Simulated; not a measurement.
Base system: K$_{2}$S in the anti-fluorite structure (space group Fm-3m, No. 225).

```
K2S
1.0
    0.00000     3.73098     3.73098
    3.73098     0.00000     3.73098
    3.73098     3.73098     0.00000
K S
2 1
Direct
  0.25000   0.25000   0.25000
  0.75000   0.75000   0.75000
  0.00000   0.00000   0.00000
```

Cartesian axes are those of the cell as printed.

Calculations: PBE, scalar-relativistic without spin-orbit coupling.

Base values:

| Property | Result |
|---|---|
| Valley order | Γ 2.32 eV; X along ⟨100⟩ 3.50 eV |
| Pressure | 0.01 GPa |
| Volume per atom | 34.62 Å³ |

Modification: tensile biaxial strain of 0.50 % in the plane normal to [001], as in epitaxy on a mismatched substrate; the out-of-plane cell vector and the atoms relax.

Q: What happens to the valley order?

A: The valley order (the lowest conduction-band minima on the path, energy above the VBM, named in the base's zone) becomes Γ 2.30 eV; X along [100] 3.49 eV; X along [001] 3.51 eV (base: Γ 2.32 eV; X along ⟨100⟩ 3.50 eV).

Q: Predict the new pressure.

A: The pressure (mean of the normal stresses, compression positive) decreases by 0.133 GPa (0.01 GPa → -0.13 GPa).

Q: Estimate the effect on the volume per atom.

A: The volume per atom grows by 0.26 Å³, from 34.62 Å³ to 34.88 Å³.

The levels and masses belong to the bands next to the band gap. Stability against distortions was not tested.
